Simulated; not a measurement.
A structure of (SrTiO3)8/(NaTaO3)1 cubic perovskite (001) superlattice on NaTaO3 (NaTaO3 held in this type, which need not be the stable form; untilted, as the cell's symmetry holds it, where a distortion can lie lower) off equilibrium:

```yaml
crystal:
  lattice:
    - [3.97704, 0.00000, 0.00000]
    - [0.00000, 3.97704, 0.00000]
    - [0.00000, 0.00000, 35.24980]
  atoms:
    - { symbol: Sr, position: [0.00000, 0.00000, 0.00000] }
    - { symbol: O, position: [0.50000, 0.50000, 0.00000] }
    - { symbol: Ti, position: [0.50000, 0.50000, 0.05545] }
    - { symbol: O, position: [0.50000, 0.00000, 0.05545] }
    - { symbol: O, position: [0.00000, 0.50000, 0.05545] }
    - { symbol: Sr, position: [0.00000, 0.00000, 0.11090] }
    - { symbol: O, position: [0.50000, 0.50000, 0.11090] }
    - { symbol: Ti, position: [0.50000, 0.50000, 0.16635] }
    - { symbol: O, position: [0.50000, 0.00000, 0.16635] }
    - { symbol: O, position: [0.00000, 0.50000, 0.16635] }
    - { symbol: Sr, position: [0.00000, 0.00000, 0.22179] }
    - { symbol: O, position: [0.50000, 0.50000, 0.22179] }
    - { symbol: Ti, position: [0.50000, 0.50000, 0.27724] }
    - { symbol: O, position: [0.50000, 0.00000, 0.27724] }
    - { symbol: O, position: [0.00000, 0.50000, 0.27724] }
    - { symbol: Sr, position: [0.00000, 0.00000, 0.33269] }
    - { symbol: O, position: [0.50000, 0.50000, 0.33269] }
    - { symbol: Ti, position: [0.50000, 0.50000, 0.38814] }
    - { symbol: O, position: [0.50000, 0.00000, 0.38814] }
    - { symbol: O, position: [0.00000, 0.50000, 0.38814] }
    - { symbol: Sr, position: [0.00000, 0.00000, 0.44359] }
    - { symbol: O, position: [0.50000, 0.50000, 0.44359] }
    - { symbol: Ti, position: [0.50000, 0.50000, 0.49904] }
    - { symbol: O, position: [0.50000, 0.00000, 0.49904] }
    - { symbol: O, position: [0.00000, 0.50000, 0.49904] }
    - { symbol: Sr, position: [0.00000, 0.00000, 0.55448] }
    - { symbol: O, position: [0.50000, 0.50000, 0.55448] }
    - { symbol: Ti, position: [0.50000, 0.50000, 0.60993] }
    - { symbol: O, position: [0.50000, 0.00000, 0.60993] }
    - { symbol: O, position: [0.00000, 0.50000, 0.60993] }
    - { symbol: Sr, position: [0.00000, 0.00000, 0.66538] }
    - { symbol: O, position: [0.50000, 0.50000, 0.66538] }
    - { symbol: Ti, position: [0.50000, 0.50000, 0.72083] }
    - { symbol: O, position: [0.50000, 0.00000, 0.72083] }
    - { symbol: O, position: [0.00000, 0.50000, 0.72083] }
    - { symbol: Sr, position: [0.00000, 0.00000, 0.77628] }
    - { symbol: O, position: [0.50000, 0.50000, 0.77628] }
    - { symbol: Ti, position: [0.50000, 0.50000, 0.83173] }
    - { symbol: O, position: [0.50000, 0.00000, 0.83173] }
    - { symbol: O, position: [0.00000, 0.50000, 0.83173] }
    - { symbol: Na, position: [0.00000, 0.00000, 0.88766] }
    - { symbol: O, position: [0.50000, 0.50000, 0.88766] }
    - { symbol: Ta, position: [0.50000, 0.50000, 0.94407] }
    - { symbol: O, position: [0.50000, 0.00000, 0.94407] }
    - { symbol: O, position: [0.00000, 0.50000, 0.94407] }
```

Calculation: PBE (plane waves to 420 eV, PAW). Spin–orbit coupling is left out; the runs are not spin-polarised. Its k-point mesh 9×9×1, Fermi–Dirac width 0.05 eV.

**Question.** What forces act on the atoms (eV/Å, in the order given), and what is the pressure?

**Answer.** 
```csv
atom,Fx,Fy,Fz
Sr1,0.000,0.000,0.554
O2,0.000,0.000,0.401
Ti3,0.000,0.000,1.230
O4,0.000,0.000,-0.329
O5,0.000,0.000,-0.329
Sr6,0.000,0.000,0.220
O7,0.000,0.000,-0.539
Ti8,0.000,0.000,0.596
O9,0.000,0.000,-0.163
O10,0.000,0.000,-0.163
Sr11,0.000,0.000,0.188
O12,0.000,0.000,-0.443
Ti13,0.000,0.000,0.544
O14,0.000,0.000,-0.147
O15,0.000,0.000,-0.147
Sr16,0.000,0.000,0.183
O17,0.000,0.000,-0.432
Ti18,0.000,0.000,0.539
O19,0.000,0.000,-0.145
O20,0.000,0.000,-0.145
Sr21,0.000,0.000,0.182
O22,0.000,0.000,-0.431
Ti23,0.000,0.000,0.538
O24,0.000,0.000,-0.145
O25,0.000,0.000,-0.145
Sr26,0.000,0.000,0.182
O27,0.000,0.000,-0.430
Ti28,0.000,0.000,0.538
O29,0.000,0.000,-0.145
O30,0.000,0.000,-0.145
Sr31,0.000,0.000,0.190
O32,0.000,0.000,-0.420
Ti33,0.000,0.000,0.522
O34,0.000,0.000,-0.155
O35,0.000,0.000,-0.155
Sr36,0.000,0.000,0.405
O37,0.000,0.000,-0.263
Ti38,0.000,0.000,-0.334
O39,0.000,0.000,-0.139
O40,0.000,0.000,-0.139
Na41,0.000,0.000,-0.913
O42,0.000,0.000,3.031
Ta43,0.000,0.000,-5.282
O44,0.000,0.000,1.090
O45,0.000,0.000,1.090
```

Pressure: -1.64 GPa.
